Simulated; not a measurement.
Substrate model: Si(100) 2x1 dimer surface, one row of 4 dimers, 5 layers, bottom layer H-capped and fixed, every top atom capped by H; cell 7.7 x 15.3 Å; two neighbouring H replaced by NH2; about 5 Å thick over the host's atoms, 24 atoms held; the lower dihydride is canted and the layers over it are shifted sideways by a few tenths of an Å, alike in all states. Calculation: PBE-D3(BJ) (plane waves to 420 eV, PAW). Sampling: 2x1x1 k points. The slab states were run without spin polarisation. Results hold for this slab, coverage and mesh. No zero-point or entropy terms are included.

End point of the saddle search for this step (that it has no second negative curvature is not shown): NH3 attacks the fragment of TMA (twice exchanged) and alkane forms, starting from the surface left by an earlier step (the surface fragment of TMA exchanges a second ligand with a neighbouring N-H group), after CH4 has left. The two N sit on the same dimer, but Al bridges the trench between dimer rows, from one N to the periodic image of the other, so that the bridges link the rows into endless chains along x. Atoms near the reaction:

| atom | x (Å) | y (Å) | z (Å) |
|---|---|---|---|
| H(60) | 8.911 | 12.236 | 8.999 |
| H(61) | 4.507 | 12.235 | 8.998 |
| N(62) | 5.037 | 8.194 | 9.201 |
| H(64) | 4.725 | 7.408 | 9.778 |
| N(65) | 8.376 | 8.189 | 9.199 |
| H(67) | 8.681 | 7.395 | 9.767 |
| Al(a0) | 6.708 | 8.814 | 9.639 |
| C(a5) | 6.708 | 8.766 | 11.807 |
| H(a6) | 5.811 | 8.971 | 12.406 |
| H(a7) | 6.705 | 7.668 | 11.650 |
| H(a8) | 7.607 | 8.967 | 12.404 |
| N(c0) | 6.711 | 10.677 | 9.839 |
| H(c1) | 6.709 | 9.948 | 11.009 |
| H(c2) | 7.545 | 11.239 | 9.670 |
| H(c3) | 5.877 | 11.241 | 9.669 |

Which atoms move along the unstable mode, and how sharp is the barrier?


| atom | x | y | z (unit mode) |
|---|---|---|---|
| H(c1) | 0.00 | -0.69 | 0.46 |
| Al(a0) | 0.00 | 0.19 | -0.23 |
| H(a7) | 0.00 | 0.19 | -0.19 |
| N(c0) | 0.00 | 0.03 | -0.26 |
The curvature along the mode is -9.8 eV/Å^2 (negative, as at a saddle; only the mode vector's overall sign is arbitrary); the point lies 1.35 eV over the start, in which NH3 is already bound to Al.

Here TMA is trimethylaluminium monomer, Al(CH3)3.
